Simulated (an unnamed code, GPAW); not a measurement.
A GPAW input for a self-consistent single point of CaMg2 (P-6m2, 6 atoms in the cell) (DFT LDA (Perdew-Wang 92), plane waves, GPAW PAW datasets LDA (gpaw-data 1.0.1)):

```python
from ase import Atoms
from ase.units import GPa
from gpaw import GPAW, PW, FermiDirac

atoms = Atoms(['Ca', 'Ca', 'Mg', 'Mg', 'Mg', 'Mg'],
              cell=[[3.472840, 0.000000, 0.000000],
                    [-1.736420, 3.007568, 0.000000],
                    [0.000000, 0.000000, 16.636002]],
              positions=[[0.000000, 0.000000, 5.446461],
                         [0.000000, 0.000000, 11.189541],
                         [0.000000, 0.000000, 0.000000],
                         [1.736422, 1.002522, 2.578580],
                         [1.736422, 1.002522, 14.057422],
                         [1.736422, 1.002522, 8.318001]],
              pbc=True)

calc = GPAW(mode=PW(800),
            xc='LDA',
            kpts={'size': (8, 8, 2), 'gamma': True},
            occupations=FermiDirac(0.1),
            nbands=-10,
            symmetry={'symmorphic': False, 'tolerance': 0.0005},
            maxiter=120,
            txt='-')

atoms.calc = calc

energy = atoms.get_potential_energy()
print('Energy (eV):', round(energy, 6))
forces = atoms.get_forces()
print('Forces (eV/Ang):')
print(forces.round(5))
stress = atoms.get_stress()
print('Stress (GPa, Voigt):', (stress / GPa).round(4))
```

Q: Write the same calculation as an input for the unnamed code.

A: This is the input that was run; spellings and numerical settings could be chosen otherwise.

Unnamed-code input:
```yaml
# CaMg2
crystal:
  lattice:
    - [3.472840, 0.000000, 0.000000]
    - [-1.736420, 3.007568, 0.000000]
    - [0.000000, 0.000000, 16.636002]
  atoms:
    - { symbol: Ca, position: [0.000000, 0.000000, 0.327390] }
    - { symbol: Ca, position: [0.000000, 0.000000, 0.672610] }
    - { symbol: Mg, position: [0.000000, 0.000000, 0.000000] }
    - { symbol: Mg, position: [0.666667, 0.333333, 0.155000] }
    - { symbol: Mg, position: [0.666667, 0.333333, 0.845000] }
    - { symbol: Mg, position: [0.666667, 0.333333, 0.500000] }
basis:
  ecutwfc: 420.0
kpoints:
  mp_grid: { grid: [8, 8, 2] }
hamiltonian:
  xc: lda
  pseudopotentials: { paw: { folder: ./paw }, kind: paw }
scf:
  occupations: { method: fermi_dirac, width: 0.1 }
output:
  forces: true
  eigenvalues: true
  stress: true
```

Basis settings and potentials, where a program has them, do not carry over. This input uses DFT, LDA (PW92), plane waves, PAW files made with PBE. LDA parametrisations can differ slightly between programs. Both were run: pressure -1.60 GPa in GPAW and -1.70 in the unnamed code; largest force 0.018 eV/Å in GPAW and 0.012 in the unnamed code. The unnamed code's pressure is the one without its finite-basis correction.

On the unnamed code: the starting cell comes from a database of computed structures (which also holds hypothetical and non-ambient phases and stackings), without a prior relaxation at this level. Its lattice was rescaled by a random factor within 2.5 % of one.

On GPAW: the starting cell comes from a database of computed structures (which also holds hypothetical and non-ambient phases and stackings), without a prior relaxation at this level. Its lattice was rescaled by a random factor within 2.5 % of one.
